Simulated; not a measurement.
A 48-atom cell of Zr on the Mo site in monolayer 1H MoS2, charge 0, off equilibrium (a step of a relaxation). Computed with PBE, PAW (plane waves to 420 eV). 3×3×1 Γ-centred k-points, no spin polarisation. The relaxation began from host sites, with small random moves.

```
48
Lattice="12.739 0.000 0.000 -6.369 11.032 0.000 0.000 0.000 20.000" Properties=species:S:1:pos:R:3 pbc="T T T"
Zr    -0.053     1.816    10.017
S      1.621     0.972    11.556
S      1.538     0.902     8.457
Mo    -1.593     4.618     9.944
S     -0.021     3.638    11.523
S      0.057     3.693     8.427
Mo    -3.192     7.352     9.995
S     -1.595     6.443    11.566
S     -1.588     6.431     8.444
Mo    -4.795    10.096     9.945
S     -3.186     9.192    11.572
S     -3.185     9.186     8.432
Mo     3.219     1.804     9.966
S      4.771     0.915    11.558
S      4.779     0.911     8.436
Mo     1.553     4.599     9.955
S      3.213     3.633    11.534
S      3.197     3.638     8.394
Mo    -0.007     7.356     9.995
S      1.596     6.441    11.569
S      1.590     6.428     8.432
Mo    -1.598    10.117    10.006
S      0.007     9.189    11.559
S      0.007     9.198     8.439
Mo     6.364     1.846     9.998
S      7.956     0.912    11.563
S      7.957     0.922     8.430
Mo     4.785     4.596     9.996
S      6.378     3.678    11.564
S      6.377     3.678     8.442
Mo     3.176     7.354     9.997
S      4.772     6.442    11.565
S      4.770     6.441     8.435
Mo     1.599    10.116     9.996
S      3.192     9.198    11.563
S      3.181     9.186     8.434
Mo     9.574     1.863    10.051
S     11.096     0.932    11.532
S     11.089     0.936     8.434
Mo     7.959     4.600     9.992
S      9.523     3.727    11.547
S      9.560     3.688     8.379
Mo     6.371     7.358    10.008
S      7.959     6.443    11.565
S      7.968     6.441     8.440
Mo     4.824    10.088     9.973
S      6.389     9.205    11.618
S      6.311     9.208     8.437
```

Task: Which atoms (counted from 1) feel the largest forces, and how much energy is released by the end of this relaxation?

Result: 
```
atom     Fx     Fy     Fz  size (eV/Å)
----  -----  -----  -----  -----------
Mo37  -1.89   0.09  -1.51         2.42
S5     0.02   2.23   0.87         2.39
S38   -0.60  -1.24   1.68         2.17
Mo46  -1.72   0.23   1.03         2.02
S3     1.56  -0.47  -1.04         1.93
```
Relaxation lowers the energy by 1.22 eV.
